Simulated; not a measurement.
What pressure 7 GPa does to VO2

Consider VO$_{2}$ in the rutile structure (space group P4_2/mnm, No. 136; a = 4.540 Å, c = 2.830 Å; ferromagnetic).

Modification: cell and atoms relaxed at a pressure of 7 GPa.

Calculations: r2SCAN (PAW, no spin-orbit coupling). Settings: 10×10×16 k-points, 0.05 eV Fermi–Dirac smearing.

The volume per atom falls by 0.256 Å³, from 9.72 Å³ to 9.47 Å³ and the lattice parameter a falls by 0.043 Å, from 4.540 Å to 4.497 Å. The shortest interatomic distance falls by 0.011 Å, from 1.910 Å to 1.899 Å and the enthalpy H = E + PV relative to the base's energy is +0.42 eV/atom. The band gap remains zero and the magnetic state is still ferromagnetic. The largest site moment hardly moves (0.89 μB against 0.87 μB).

Cost of the whole job for the changed cell (relaxation, final SCF and bands): about 7 core-minutes (a rough figure).

The magnetic state is the one reached from the starting moments; the real material's order can differ, and small cells can't hold many antiferromagnetic ones. Load acts through the strain it causes; cell and atoms are relaxed under it. No phonon test of stability was made. Competing high-pressure phases were not computed. No Hubbard U is applied, and correlation can decide whether such a compound is a metal.
